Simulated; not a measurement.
**Response to strain in SnTe**

Take SnTe in the rock salt structure (space group Fm-3m, No. 225; a = 6.409 Å) as the base.

Strains are applied to the cell and any free atomic positions relax.

Calculations: PBE, PAW, 420 eV (no SOC).

Notes on the quantities. energy relative to the base: free energy F.

```json
[
 {"change": "base", "energy relative to the base": "0 meV/atom", "pressure": "0.0 GPa", "band gap": "0.05 eV", "volume per atom": "32.91 Å³", "width of the top valence band": "3.49 eV"},
 {"change": "isotropic strain −1.00 %", "energy relative to the base": "+3.9 meV/atom", "pressure": "1.3 GPa", "band gap": "zero", "volume per atom": "31.93 Å³", "width of the top valence band": "–"},
 {"change": "isotropic strain −0.50 %", "energy relative to the base": "+1.0 meV/atom", "pressure": "0.6 GPa", "band gap": "zero", "volume per atom": "32.42 Å³", "width of the top valence band": "–"},
 {"change": "isotropic strain +0.50 %", "energy relative to the base": "+0.9 meV/atom", "pressure": "-0.58 GPa", "band gap": "0.09 eV", "volume per atom": "33.41 Å³", "width of the top valence band": "3.39 eV"},
 {"change": "isotropic strain +1.00 %", "energy relative to the base": "+3.6 meV/atom", "pressure": "-1.13 GPa", "band gap": "0.13 eV", "volume per atom": "33.91 Å³", "width of the top valence band": "3.29 eV"},
 {"change": "isotropic strain +1.50 %", "energy relative to the base": "?", "pressure": "?", "band gap": "?", "volume per atom": "34.41 Å³", "width of the top valence band": "?"},
 {"change": "isotropic strain +2.00 %", "energy relative to the base": "+14 meV/atom", "pressure": "-2.11 GPa", "band gap": "0.21 eV", "volume per atom": "34.92 Å³", "width of the top valence band": "3.10 eV"},
 {"change": "isotropic strain +2.50 %", "energy relative to the base": "+21 meV/atom", "pressure": "-2.54 GPa", "band gap": "0.24 eV", "volume per atom": "35.44 Å³", "width of the top valence band": "3.01 eV"},
 {"change": "isotropic strain +3.00 %", "energy relative to the base": "+30 meV/atom", "pressure": "-2.95 GPa", "band gap": "0.28 eV", "volume per atom": "35.96 Å³", "width of the top valence band": "2.92 eV"}
]
```

Some entries are withheld; estimate them.


- isotropic strain +1.50 %, energy relative to the base: +8.0 meV/atom
- isotropic strain +1.50 %, pressure: -1.63 GPa
- isotropic strain +1.50 %, band gap: 0.17 eV
- isotropic strain +1.50 %, width of the top valence band: 3.20 eV

With Te present, leaving out spin-orbit coupling can change the band edges. No phonon test of stability was made. The final runs are not spin-polarised. Gaps under 0.05 eV, about the width of the smearing, are given as zero. The zero or small gap of SnTe can change with the level of theory.
